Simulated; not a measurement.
## TiC under a change: C on a Ti site (antisite)

Consider a 16-atom supercell of TiC in the rock salt structure (space group Fm-3m, No. 225; a = 4.328 Å) at its relaxed geometry.

The change: one Ti atom is replaced by C, atoms relaxed at fixed cell, starting from a slightly rattled geometry.

Calculations: r2SCAN (PAW, scalar-relativistic without spin-orbit coupling). Settings: 7×7×7 k-points, 0.05 eV Fermi–Dirac smearing.

The shift of the substituted atom off its lattice site, measured relative to the mean shift of the other C atoms, comes out as 1.10 Å.

Final structure:

```xyz
16
Lattice="0.0000 4.3278 4.3278 4.3278 0.0000 4.3278 4.3278 4.3278 0.0000" Properties=species:S:1:pos:R:3 pbc="T T T"
C      0.0074    -0.0094     0.0034
C      2.1324     2.1947     0.3036
C      2.1962    -0.1680     2.1924
C      4.4939     2.1296     2.1923
C      0.3091     2.1942     2.1273
C      2.1316     4.0180     2.1277
C      2.1961     2.1297     4.4902
C      4.2874     4.3662     4.2835
C      1.5831     2.7437     1.5780
Ti     4.4037     4.2501     2.1749
Ti     4.2788     2.1424     4.2752
Ti     6.5113     4.3748     4.2749
Ti     2.1788     4.2501     4.3996
Ti     4.4038     6.4748     4.3996
Ti     4.2789     4.3745     6.5073
Ti     6.5384     6.4427     6.5350
```

Cost of the whole job for the changed cell (relaxation, final SCF and bands): around 50 core-minutes (rough).

In so small a cell the defect repeats every few ångströms: this is an ordered compound, not a dilute defect. The final runs are not spin-polarised. The defect cell is not spin-polarised.
